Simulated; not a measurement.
Base system: Au in the fcc (Cu type) structure (space group Fm-3m, No. 225; a = 4.125 Å; relaxed with 0.1 eV smearing). Axes: x, y, z lie along the cube axes.

Structures relaxed with r2SCAN, PAW, 500 eV (spin-orbit coupling left out).

Base:

Simulated powder pattern, Co Kα, λ = 1.79026 Å (kinematic, ideal powder, no thermal factors, no anomalous dispersion; the 14 strongest lines at most, above 2 %, up to 2θ = 90°):

| 2θ (°) | I/Imax (%) | hkl |
|---|---|---|
| 44.16 | 100 | (111) |
| 51.45 | 49 | (200) |
| 75.74 | 33 | (220) |

It is then changed as follows: biaxial strain +0.42 %, plane normal [111], relaxed out of plane (Cartesian); in-plane vectors clamped, the third vector and the atoms free.

After the change:

Simulated powder pattern, Co Kα, λ = 1.79026 Å (kinematic, ideal powder, no thermal factors, no anomalous dispersion; the 14 strongest lines at most, above 2 %, up to 2θ = 90°):

```json
[
 {"2θ (°)": "44.02", "d (Å)": "2.388", "I/Imax (%)": "100", "hkl": "(1 1 -1)"},
 {"2θ (°)": "44.47", "d (Å)": "2.365", "I/Imax (%)": "32", "hkl": "(111)"},
 {"2θ (°)": "51.42", "d (Å)": "2.063", "I/Imax (%)": "65", "hkl": "(200)"},
 {"2θ (°)": "75.36", "d (Å)": "1.464", "I/Imax (%)": "22", "hkl": "(2 0 -2)"},
 {"2θ (°)": "76.01", "d (Å)": "1.454", "I/Imax (%)": "22", "hkl": "(220)"}
]
```

The indices refer to the base's conventional cell; one index is shown for lines that coincide. The space group is now R-3m (No. 166).

No phonon test of stability was made.
